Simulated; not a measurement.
Abridged output:

```
Relaxation: its limit of steps is 50 (relax.max_steps)
Pseudopotential: P, paw, valence charge 5
Pseudopotential: Ga, paw, valence charge 13
Crystal: 2 atoms, lattice volume = 40.943 Å³
Basis set: ecut = 420 eV, 833 PW (Γ), exchange–correlation on 54×54×54 points (8 copies of the dense FFT grid, shifted against one another)
Bands: 13, of which v1, the nominal top of the filled ones, is band 9 counted from 1 (8 counted from 0)
Symmetry: 6 space group operations
k-points: 146 of 1331 (time reversal used)
Functional: x = pbesol(κ = 0.804, μ = 0.12345679012345678), c = pbesol(β = 0.046)
SCF iter   1: F=—  HF=-4484.054147 eV  |F-HF|=—  |Δ(HF+E_count)|=         —  Δρ=4.51e-3  dr2=1.37e-2  ethr=1.77e-3  ⟨swp⟩=6.3  Hψ=12598  notcnv=0
SCF iter   2: F=—  HF=-4484.049175 eV  |F-HF|=—  |Δ(HF+E_count)|=   4.97e-3  Δρ=1.68e-3  dr2=9.67e-4  ethr=7.61e-5  ⟨swp⟩=2.1  Hψ=4012  notcnv=0
SCF 1 converged in 6 iterations: F = -4484.049009 eV  dr2 = 1.22e-8
relax step   1: F+E_penalty+E_count = -4484.04900881 eV  Δ(F+E_penalty+E_count) = +0.000e0 eV  max|allowed force component| = 1.584e-1 eV/Å  Δτ_max = 0.0000 Å  P = -1.421 GPa  Ω = 40.943 Å³  fix = [a, b, gamma]  reactions: a -2.483, b -2.483 GPa  (6 SCF iters, dr2 threshold 1.00e-7 eV, accepted)
[... steps on the carried basis left out ...]
relax step   4: F+E_penalty+E_count = -4484.05023742 eV  Δ(F+E_penalty+E_count) = -4.189e-6 eV  max|allowed force component| = 2.777e-4 eV/Å  Δτ_max = 0.0002 Å  P = -1.510 GPa  Ω = 40.969 Å³  energy of the carried Pulay correction = -6.354e-6 eV  fix = [a, b, gamma]  reactions: a -2.267, b -2.267 GPa  (4 SCF iters, dr2 threshold 3.42e-9 eV, accepted)
Crystal: 2 atoms, lattice volume = 40.969 Å³
SCF iter   1: F=—  HF=-4484.050242 eV  |F-HF|=—  |Δ(HF+E_count)|=         —  Δρ=1.55e-6  dr2=3.01e-10  ethr=1.16e-6  ⟨swp⟩=3.0  Hψ=17179  notcnv=0
SCF iter   2: F=—  HF=-4484.050243 eV  |F-HF|=—  |Δ(HF+E_count)|=   1.42e-6  Δρ=1.18e-6  dr2=2.80e-10  ethr=1.67e-12  ⟨swp⟩=4.4  Hψ=5249  notcnv=0
SCF 5 converged in 6 iterations: F = -4484.050243 eV  dr2 = 1.15e-13
SCF converged after 6 iterations
Free energy (F): -4484.050243 eV
Internal energy: -4484.050243 eV  (E = F + TS)
E sigma→0 (E₀):  -4484.050243 eV
Entropy (-TS):   -0.000000 eV (-0.000 meV/atom)
Fermi energy:    7.563534 eV
--- Forces (eV/Å), atoms counted from 1 ---
  atom   1  P      0.00000000     0.00000000     0.00027902
  atom   2  Ga    -0.00000000    -0.00000000    -0.00027905
--- Stress (GPa, compression-positive) ---
       -2.267416      -0.000000       0.000000
       -0.000000      -2.267416       0.000000
        0.000000       0.000000       0.004171
  P = ⅓ Tr σ = -1.5102 GPa (-15.102 kbar)
--- Relaxed structure (4 steps of the walk, 4 accepted, 1 SCFs on fresh bases) ---
  cell:  # Å, volume = 40.9691 Å³
    - [3.892108505902947, -2.8867483128939095e-11, -4.157026631031597e-11]
    - [1.9460542529764735, 3.370664840383014, -2.078510926554562e-11]
    - [1.9460542529764946, -1.123554946813583, 3.1228846173553673]
  atoms:
    - { symbol: P, position: [0.5016078747785302, 0.7491960626107349, 0.24758818783220454] }
    - { symbol: Ga, position: [-0.00160787477853031, 0.0008039373892651553, 0.0024118121677954647] }
```

Q: What was computed, and what are the main results?

A: GaP, 2 atoms in the cell, with PBEsol, spin-orbit coupling left out. The last SCF converged to F = -4484.050243 eV, or -2242.0251 eV per atom, at a pressure of -1.51 GPa. The total energy compares only with runs of the same code, potentials and settings.

The cells carry an imposed strain or load. No phonon test of stability was made. The cell was made from GaP in the zinc blende structure (space group F-43m, No. 216) by this change: biaxial strain +1.21 %, plane normal [111], relaxed out of plane.

Keys are those of the program.
